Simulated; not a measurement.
A calculation on α-phase Li₃N returned lattice constant a 3.595 Å, lattice parameter c 3.840 Å, cohesive energy 2.77 eV/atom.

For reference: lattice parameter c 3.866 Å (measured, temperature not stated, no zero-point or thermal correction; as tabulated in "Time-of-flight neutron diffraction study of Li3N at high temperature  Sample …).

Which level of theory produced these numbers?
A. LDA
B. HSE06
C. PBEsol
D. Hartree–Fock

B, HSE06

The others give: PBEsol 3.607 Å, 3.844 Å, 3.03 eV/atom; LDA 3.543 Å, 3.786 Å, 3.37 eV/atom; Hartree–Fock 3.607 Å, 3.866 Å, 1.49 eV/atom.

Unless a cell is named, each level is at its own relaxed cell (Hartree–Fock 10.89, HSE06 10.74, LDA 10.29, PBEsol 10.83 Å³/atom).

The program's density-functional and Hartree–Fock values are scalar-relativistic unless marked +SOC, with PAW data made under PBE.
